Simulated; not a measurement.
An input for (MgS)3/(MgSe)13 zinc blende (001) superlattice on MgS (MgS and MgSe held in this type, which need not be the stable form):

Input:
```yaml
crystal:
  lattice:
    - [4.029216535, 0.0, 0.0]
    - [0.0, 4.029216535, 0.0]
    - [0.0, 0.0, 48.898998191]
  atoms:
    - { symbol: Mg, position: [0.0, 0.0, 0.0] }
    - { symbol: S, position: [0.5, 0.0, 0.0291322] }
    - { symbol: Mg, position: [0.5, 0.5, 0.0582643] }
    - { symbol: S, position: [0.0, 0.5, 0.0873965] }
    - { symbol: Mg, position: [0.0, 0.0, 0.1165287] }
    - { symbol: S, position: [0.5, 0.0, 0.1456608] }
    - { symbol: Mg, position: [0.5, 0.5, 0.174793] }
    - { symbol: Se, position: [0.0, 0.5, 0.2065317] }
    - { symbol: Mg, position: [0.0, 0.0, 0.2382705] }
    - { symbol: Se, position: [0.5, 0.0, 0.2700092] }
    - { symbol: Mg, position: [0.5, 0.5, 0.3017479] }
    - { symbol: Se, position: [0.0, 0.5, 0.3334867] }
    - { symbol: Mg, position: [0.0, 0.0, 0.3652254] }
    - { symbol: Se, position: [0.5, 0.0, 0.3969641] }
    - { symbol: Mg, position: [0.5, 0.5, 0.4287029] }
    - { symbol: Se, position: [0.0, 0.5, 0.4604416] }
    - { symbol: Mg, position: [0.0, 0.0, 0.4921803] }
    - { symbol: Se, position: [0.5, 0.0, 0.523919] }
    - { symbol: Mg, position: [0.5, 0.5, 0.5556578] }
    - { symbol: Se, position: [0.0, 0.5, 0.5873965] }
    - { symbol: Mg, position: [0.0, 0.0, 0.6191352] }
    - { symbol: Se, position: [0.5, 0.0, 0.650874] }
    - { symbol: Mg, position: [0.5, 0.5, 0.6826127] }
    - { symbol: Se, position: [0.0, 0.5, 0.7143514] }
    - { symbol: Mg, position: [0.0, 0.0, 0.7460902] }
    - { symbol: Se, position: [0.5, 0.0, 0.7778289] }
    - { symbol: Mg, position: [0.5, 0.5, 0.8095676] }
    - { symbol: Se, position: [0.0, 0.5, 0.8413063] }
    - { symbol: Mg, position: [0.0, 0.0, 0.8730451] }
    - { symbol: Se, position: [0.5, 0.0, 0.9047838] }
    - { symbol: Mg, position: [0.5, 0.5, 0.9365225] }
    - { symbol: Se, position: [0.0, 0.5, 0.9682613] }
basis:
  ecutwfc: 420
  ecutrho_ratio: 4
  xc_grid: 2
kpoints:
  mp_grid: { grid: [6, 6, 1] }
hamiltonian:
  xc: pbe
  dispersion: none
  pseudopotentials: { kind: paw }
scf:
  n_extra_bands: 26
  occupations: { method: fermi_dirac, width: 0.01 }
output:
  forces: true
  stress: true
  eigenstates:
    kpoints:
      - [0, 0, 0]
      - [0, 0, 0.5]
      - [0.5, 0.5, 0]
      - [0.5, 0, 0]
      - [0, 0.5, 0]
    e_range: [-4.0, 6.0]
    localisation: true
relax:
  f_tol: 0.02
  max_steps: 60
  cell: { fix: [a, b, angles], stress_tol: 0.08 }
```

Calculation: PBE (plane waves to 420 eV, PAW). Spin–orbit coupling is left out. Its k-point mesh 6×6×1, Fermi–Dirac width 0.01 eV.

Question: Write the closing report of this run, without the band table and long remarks, to eight decimals at most.

Answer: 
```
SCF converged after 7 iterations
Free energy (F): -104625.704278 eV
Harris-Foulkes:  -104625.704278 eV  (|F-HF|=2.76e-10)
Internal energy: -104625.704278 eV  (E = F + TS)
E sigma→0 (E₀):  -104625.704278 eV
Fermi energy:    5.623440 eV
--- Per-component energies (eV) ---
  E_band       = -11122.146573
  E_kinetic    = 3099.743772
  E_local      = -78326.772449  (includes V_loc(G=0)·N_el)
  E_nonlocal   = -6146.142246
  E_hartree    = 35005.023185
  E_xc         = -2125.701027
  E_vxc        = -2157.559955  (∫ρ·V_xc dr)
  E_paw        = -31318.954323  (= ΣΔE_a)
  E_vpaw       = 2398.543959  (= ΣTr[D̂ρ^β])
  E_aug_tail   = -0.007632  (compensation charges beyond the density's cutoff)
  E_ewald      = -24812.893558
  E_smearing   = 0.000000  (= −TS)
  E_closure    = 0.000000  (closes the sum)
  Σ components = -104625.704278   (vs F -104625.704278, Δ=0.00e0)
--- Forces (eV/Å), atoms counted from 1 ---
  atom   1  Mg     0.00000000     0.00000000     0.00140947
  atom   2  S     0.00000000     0.00000000     0.00118011
  atom   3  Mg     0.00000000     0.00000000    -0.00035230
  atom   4  S     0.00000000     0.00000000     0.00000000
  atom   5  Mg     0.00000000     0.00000000     0.00035230
  atom   6  S     0.00000000     0.00000000    -0.00118011
  atom   7  Mg     0.00000000     0.00000000    -0.00140947
  atom   8  Se    0.00000000     0.00000000    -0.00031589
  atom   9  Mg     0.00000000     0.00000000     0.00130972
  atom  10  Se    0.00000000     0.00000000     0.00048861
  atom  11  Mg     0.00000000     0.00000000     0.00066326
  atom  12  Se    0.00000000     0.00000000    -0.00025747
  atom  13  Mg     0.00000000     0.00000000    -0.00019467
  atom  14  Se    0.00000000     0.00000000    -0.00057456
  atom  15  Mg     0.00000000     0.00000000    -0.00044346
  atom  16  Se    0.00000000     0.00000000    -0.00054149
  atom  17  Mg     0.00000000     0.00000000    -0.00037913
  atom  18  Se    0.00000000     0.00000000    -0.00031427
  atom  19  Mg     0.00000000     0.00000000    -0.00014421
  atom  20  Se    0.00000000     0.00000000     0.00000000
  atom  21  Mg     0.00000000     0.00000000     0.00014421
  atom  22  Se    0.00000000     0.00000000     0.00031427
  atom  23  Mg     0.00000000     0.00000000     0.00037913
  atom  24  Se    0.00000000     0.00000000     0.00054149
  atom  25  Mg     0.00000000     0.00000000     0.00044346
  atom  26  Se    0.00000000     0.00000000     0.00057456
  atom  27  Mg     0.00000000     0.00000000     0.00019467
  atom  28  Se    0.00000000     0.00000000     0.00025747
  atom  29  Mg     0.00000000     0.00000000    -0.00066326
  atom  30  Se    0.00000000     0.00000000    -0.00048861
  atom  31  Mg     0.00000000     0.00000000    -0.00130972
  atom  32  Se    0.00000000     0.00000000     0.00031589
  max |Σ_I F_I| component: 1.03e-15 eV/Å
--- Stress (GPa, compression-positive) ---
        2.202138       0.000000      0.000000
        0.000000       2.202138       0.000000
       0.000000       0.000000      -0.004089
  P = ⅓ Tr σ = 1.4667 GPa (14.667 kbar)
--- Relaxed structure (3 steps of the walk, 3 accepted, 1 SCFs on fresh bases) ---
  F+E_penalty+E_count = -104625.70427846 eV   max|allowed force component| = 1.409e-3 eV/Å   (the final SCF, on the basis selected at the relaxed cell)
  cell:  # Å, volume = 810.3141 Å³
    - [4.02921653, 0.0, 0.0]
    - [0.0, 4.02921653, 0.0]
    - [0.0, 0.0, 49.91282657]
  atoms:
    - { symbol: Mg, position: [0.0, 0.0, 0.00160388] }
    - { symbol: S, position: [0.5, 0.0, 0.03028546] }
    - { symbol: Mg, position: [0.5, 0.5, 0.05886602] }
    - { symbol: S, position: [0.0, 0.5, 0.08739650] }
    - { symbol: Mg, position: [0.0, 0.0, 0.11592699] }
    - { symbol: S, position: [0.5, 0.0, 0.14450755] }
    - { symbol: Mg, position: [0.5, 0.5, 0.17318912] }
    - { symbol: Se, position: [0.0, 0.5, 0.20495732] }
    - { symbol: Mg, position: [0.0, 0.0, 0.23678273] }
    - { symbol: Se, position: [0.5, 0.0, 0.26866105] }
    - { symbol: Mg, position: [0.5, 0.5, 0.30053776] }
    - { symbol: Se, position: [0.0, 0.5, 0.33241661] }
    - { symbol: Mg, position: [0.0, 0.0, 0.36429430] }
    - { symbol: Se, position: [0.5, 0.0, 0.39617152] }
    - { symbol: Mg, position: [0.5, 0.5, 0.42804628] }
    - { symbol: Se, position: [0.0, 0.5, 0.45991955] }
    - { symbol: Mg, position: [0.0, 0.0, 0.49179054] }
    - { symbol: Se, position: [0.5, 0.0, 0.52366024] }
    - { symbol: Mg, position: [0.5, 0.5, 0.55552862] }
    - { symbol: Se, position: [0.0, 0.5, 0.58739650] }
    - { symbol: Mg, position: [0.0, 0.0, 0.61926439] }
    - { symbol: Se, position: [0.5, 0.0, 0.65113277] }
    - { symbol: Mg, position: [0.5, 0.5, 0.68300246] }
    - { symbol: Se, position: [0.0, 0.5, 0.71487345] }
    - { symbol: Mg, position: [0.0, 0.0, 0.74674673] }
    - { symbol: Se, position: [0.5, 0.0, 0.77862148] }
    - { symbol: Mg, position: [0.5, 0.5, 0.81049870] }
    - { symbol: Se, position: [0.0, 0.5, 0.84237640] }
    - { symbol: Mg, position: [0.0, 0.0, 0.87425524] }
    - { symbol: Se, position: [0.5, 0.0, 0.90613196] }
    - { symbol: Mg, position: [0.5, 0.5, 0.93801028] }
    - { symbol: Se, position: [0.0, 0.5, 0.96983568] }
```

Cost: roughly 11 core-minutes.
